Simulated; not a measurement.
Consider the following.

```yaml
crystal:
  lattice:
    - [-0.03710, 2.65244, 2.65244]
    - [2.65244, -0.03710, 2.65244]
    - [2.65244, 2.65244, -0.03710]
  atoms:
    - { symbol: Zn, position: [0.99865, 0.99865, 0.99865] }
    - { symbol: S, position: [0.25135, 0.25135, 0.25135] }
```

All values below come from PBEsol with spin-orbit coupling, rigid bands (plane waves, PAW). Condition of this run: uniaxial stress along [111] of 2 GPa (compression positive) (the target of the relaxation). Cell: cell and atoms relaxed with PBEsol, then loaded as said.

Question: Predict the hole conductivity mass (n e² τ/σ) of dilute holes at 300 K, with σ averaged over directions. Is it lighter along [111] or across it?

Answer: 0.61 mₑ from the averaged conductivity. The stress makes the holes strongly anisotropic: lighter along [111], heavier across it.

Question: What conductivity effective mass do dilute electrons have at 300 K, again with σ averaged over directions?

Answer: 0.181 mₑ.

Question: And the band gap?

Answer: 2.03 eV at this level; semilocal functionals usually fall short of the measured gap.

Rigid bands, one relaxation time for all states, no polarons.
